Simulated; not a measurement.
Start from Mo in the bcc (W type) structure (space group Im-3m, No. 229; a = 3.161 Å; relaxed with 0.1 eV smearing). Axes: x, y, z lie along the cube axes.

Structures relaxed with PBE, PAW, 420 eV (no SOC).

Base:

Simulated powder pattern, Mo Kα, λ = 0.71073 Å (kinematic, ideal powder, no thermal factors, no anomalous dispersion; the 8 strongest lines at most, above 2 %, up to 2θ = 40°):

```csv
2θ (°),I/Imax (%),hkl
18.30,100,(110)
25.99,18,(200)
31.97,38,(211)
37.08,12,(220)
```

After one change:

Simulated powder pattern, Mo Kα, λ = 0.71073 Å (kinematic, ideal powder, no thermal factors, no anomalous dispersion; the 8 strongest lines at most, above 2 %, up to 2θ = 40°):

```json
[
 {"2θ (°)": "18.04", "I/Imax (%)": "26"},
 {"2θ (°)": "18.30", "I/Imax (%)": "100"},
 {"2θ (°)": "18.56", "I/Imax (%)": "24"},
 {"2θ (°)": "25.99", "I/Imax (%)": "27"},
 {"2θ (°)": "31.66", "I/Imax (%)": "20"},
 {"2θ (°)": "31.81", "I/Imax (%)": "9.6"},
 {"2θ (°)": "32.29", "I/Imax (%)": "18"},
 {"2θ (°)": "37.09", "I/Imax (%)": "12"}
]
```

Task: Which of these changes matches the shifts?
A. tensor shear ε_xy = +0.86 %
B. tensor shear ε_xy = +2.00 %
C. tensor shear ε_xy = +0.29 %
D. tensor shear ε_xy = +1.43 %

Result: D, tensor shear ε_xy = +1.43 %. Its volume per atom is 15.79 Å³ against 15.79 Å³, and its space group is Fmmm (No. 69).

The cells carry an imposed strain or load. No phonon test of stability was made. The final runs are not spin-polarised.
